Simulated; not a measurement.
Cell and atoms of amorphous B$_{32}$N$_{32}$Ru:

```yaml
crystal:
  lattice:
    - [8.75128, 0.00000, 0.00000]
    - [0.00000, 8.75128, 0.00000]
    - [0.00000, 0.00000, 8.75128]
  atoms:
    - { symbol: B, position: [0.97817, 0.09877, 0.23132] }
    - { symbol: B, position: [0.16886, 0.97561, 0.73809] }
    - { symbol: B, position: [0.33878, 0.27765, 0.11859] }
    - { symbol: B, position: [0.42374, 0.50070, 0.96307] }
    - { symbol: B, position: [0.56330, 0.68720, 0.79895] }
    - { symbol: B, position: [0.49011, 0.45007, 0.68883] }
    - { symbol: B, position: [0.39268, 0.73109, 0.18912] }
    - { symbol: B, position: [0.88487, 0.53342, 0.03925] }
    - { symbol: B, position: [0.80522, 0.29378, 0.18452] }
    - { symbol: B, position: [0.45814, 0.09865, 0.49365] }
    - { symbol: B, position: [0.74599, 0.77341, 0.09209] }
    - { symbol: B, position: [0.02615, 0.99945, 0.97260] }
    - { symbol: B, position: [0.97645, 0.28276, 0.93846] }
    - { symbol: B, position: [0.76243, 0.56300, 0.29288] }
    - { symbol: B, position: [0.22194, 0.70526, 0.62286] }
    - { symbol: B, position: [0.38440, 0.78357, 0.97992] }
    - { symbol: B, position: [0.25491, 0.29010, 0.84298] }
    - { symbol: B, position: [0.31999, 0.19319, 0.65607] }
    - { symbol: B, position: [0.27637, 0.43132, 0.53467] }
    - { symbol: B, position: [0.44373, 0.59883, 0.44653] }
    - { symbol: B, position: [0.74430, 0.99081, 0.11755] }
    - { symbol: B, position: [0.11324, 0.10223, 0.49561] }
    - { symbol: B, position: [0.65472, 0.06145, 0.59496] }
    - { symbol: B, position: [0.74411, 0.87936, 0.79628] }
    - { symbol: B, position: [0.24295, 0.00309, 0.14853] }
    - { symbol: B, position: [0.63516, 0.77431, 0.33184] }
    - { symbol: B, position: [0.41797, 0.88869, 0.68631] }
    - { symbol: B, position: [0.92279, 0.07922, 0.73441] }
    - { symbol: B, position: [0.64381, 0.35093, 0.44261] }
    - { symbol: B, position: [0.04865, 0.73335, 0.84707] }
    - { symbol: B, position: [0.06521, 0.51598, 0.82133] }
    - { symbol: B, position: [0.69419, 0.63995, 0.56696] }
    - { symbol: N, position: [0.32759, 0.86456, 0.11384] }
    - { symbol: N, position: [0.60116, 0.19426, 0.49327] }
    - { symbol: N, position: [0.46095, 0.81328, 0.83562] }
    - { symbol: N, position: [0.35581, 0.35157, 0.97767] }
    - { symbol: N, position: [0.76030, 0.88281, 0.96486] }
    - { symbol: N, position: [0.67666, 0.87303, 0.20801] }
    - { symbol: N, position: [0.96972, 0.60555, 0.92404] }
    - { symbol: N, position: [0.58148, 0.49629, 0.54578] }
    - { symbol: N, position: [0.76819, 0.02101, 0.70255] }
    - { symbol: N, position: [0.11178, 0.64025, 0.72213] }
    - { symbol: N, position: [0.34898, 0.35748, 0.67619] }
    - { symbol: N, position: [0.51632, 0.96793, 0.57940] }
    - { symbol: N, position: [0.51436, 0.53099, 0.82484] }
    - { symbol: N, position: [0.81500, 0.12490, 0.18936] }
    - { symbol: N, position: [0.75029, 0.67911, 0.41582] }
    - { symbol: N, position: [0.09540, 0.35911, 0.84930] }
    - { symbol: N, position: [0.79021, 0.62233, 0.13914] }
    - { symbol: N, position: [0.07366, 0.00838, 0.13256] }
    - { symbol: N, position: [0.04608, 0.17022, 0.36407] }
    - { symbol: N, position: [0.40355, 0.63068, 0.05782] }
    - { symbol: N, position: [0.32254, 0.14070, 0.18482] }
    - { symbol: N, position: [0.69690, 0.72692, 0.70990] }
    - { symbol: N, position: [0.73950, 0.39469, 0.31250] }
    - { symbol: N, position: [0.88745, 0.36684, 0.05778] }
    - { symbol: N, position: [0.08771, 0.88715, 0.86838] }
    - { symbol: N, position: [0.95229, 0.12475, 0.89597] }
    - { symbol: N, position: [0.04683, 0.05321, 0.63209] }
    - { symbol: N, position: [0.27452, 0.12114, 0.78927] }
    - { symbol: N, position: [0.30112, 0.59637, 0.52343] }
    - { symbol: N, position: [0.29353, 0.14079, 0.49374] }
    - { symbol: N, position: [0.48217, 0.70832, 0.33134] }
    - { symbol: N, position: [0.26216, 0.86386, 0.63972] }
    - { symbol: Ru, position: [0.22794, 0.31164, 0.34340] }
```

Methods: PBE, scalar-relativistic without spin-orbit coupling; r2SCAN, scalar-relativistic without spin-orbit coupling; HSE06, scalar-relativistic without spin-orbit coupling. Neutral PBE cell, which sets geometry, pressure and energy: sampling: a 2×2×2 Γ-centred mesh; Fermi-Dirac width 0.01 eV; collinear spin, started from moments on atoms; no Hubbard U, moments started parallel, and no other order was tried. In the spin-polarised cell the level spacing at the Fermi energy can part levels of unlike spin. Exact exchange is cut at the faces of this 9 Å cell, which leaves hybrid gaps a finite-size error.

It comes from a melt-quench run on a machine-learned potential (CHGNet), relaxed afterwards by DFT. N atoms were pushed apart during the dynamics, to hinder bonds among them. The hot cell started wider than the set density and was brought back towards it in steps. It is the lowest in DFT energy of 2 quenches. It is a model cell: composition and starting density were chosen by hand, and all elements were melted together. No dispersion term was used. Cooling ran many orders faster than in experiment, which tends to leave more defects and strain. Values belong to this one cell and scatter from quench to quench. The volume was held where the preparation left it.

Question: Give the pressure, the energy against reference phases and the spacing of the highest filled and lowest empty levels.

Answer: 
| Item | Result |
|---|---|
| Pressure on a 2×2×2 Γ-centred mesh | 0.05 GPa |
| Largest force and stress component on that mesh (the relaxation ran on one k-point at (1/4, 1/4, 1/4)) | 0.03 eV/Å and 3.1 GPa |
| Energy relative to bulk hexagonal BN (AA') + hcp Ru (lowest mix at this level among the phases computed, not always the ambient ones) | 0.625 eV/atom |
| Level spacing at the Fermi energy on a 2×2×2 Γ-centred mesh (PBE) | 0.24 eV |
| Level spacing at the Fermi energy at the zone centre (PBE) | 0.38 eV |
| Level spacing at the Fermi energy at the zone centre (r2SCAN) | 0.84 eV |
| Level spacing at the Fermi energy at the zone centre (HSE06) | 1.56 eV |
| Net moment | 2.00 μB |

Question: At PBE and the zone centre, how localised are the states just below and above the Fermi level (participation number: the atoms over which a state spreads)?

Answer: The highest filled state is spread over 6.6 atoms' worth, largest on Ru65, with weights by element (charge in smoothed Voronoi cells) Ru 0.35, B 0.32, N 0.32. The lowest empty state is spread over 4.6 atoms' worth, largest on Ru65, with weights by element (charge in smoothed Voronoi cells) Ru 0.41, N 0.35, B 0.25.

At PBE the levels on both sides of the Fermi energy are localised around the Ru atom and its neighbours. The spacing between them changes from 0.38 eV at the zone centre to 0.24 eV on the mesh, so it is a value of this cell and mesh.

Bonds are counted up to B-B 1.97 Å, B-N 1.90 Å, B-Ru 2.53 Å, N-N 1.70 Å, N-Ru 2.39 Å, Ru-Ru 3.21 Å. Two cations that share two anions don't count as bonded, nor two that share one unless they lie closer than B-B 1.80 Å, B-Ru 2.46 Å, Ru-Ru 3.12 Å.
